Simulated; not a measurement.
## Carrier properties of CsH (Fm-3m)

```
CsH
1.0
    0.00000     3.12709     3.12709
    3.12709     0.00000     3.12709
    3.12709     3.12709     0.00000
Cs H
1 1
Direct
  0.00000   0.00000   0.00000
  0.50000   0.50000   0.50000
```

The numbers are results of PBEsol, rigid bands (plane waves, PAW, scalar-relativistic), not measurements. Geometry: cell and atoms relaxed with PBEsol.

```json
{
  "band_gap": "2.07 eV",
  "electron conductivity mass (300 K, dilute)": "0.46 mₑ",
  "hole conductivity mass (300 K, dilute)": "0.69 mₑ",
  "effective density of states N_c (300 K)": "3.1e19 cm⁻³",
  "effective density of states N_v (300 K)": "5.7e19 cm⁻³",
  "density_of_states_mass_electrons": "1.16 mₑ",
  "density_of_states_mass_holes": "1.73 mₑ",
  "Seebeck coefficient, n-type 1e19 cm⁻³, 300 K": "-313 μV/K",
  "best n-type power factor at 300 K for τ = 10 fs (best axis; densities from 1e16 to 1e21 cm⁻³ tried, whether or not they can be reached)": "11.1 μW/(cm·K²) at 1e20 cm⁻³",
  "Seebeck coefficient, p-type 1e19 cm⁻³, 300 K": "363 μV/K",
  "best p-type power factor at 300 K for τ = 10 fs (best axis; densities from 1e16 to 1e21 cm⁻³ tried, whether or not they can be reached)": "12.7 μW/(cm·K²) at 3e20 cm⁻³"
}
```

Rigid bands; masses and Seebeck coefficients take one relaxation time τ for all states and one kind of carrier; polarons and phonon drag are left out. Spin-orbit coupling is left out; where it splits the top of the valence band, N_v and the p-type Seebeck coefficient come out somewhat high without it.

Formula and space group known from diffraction (Crystallography Open Database), not checked to be the room-temperature form: CsH (Fm-3m).
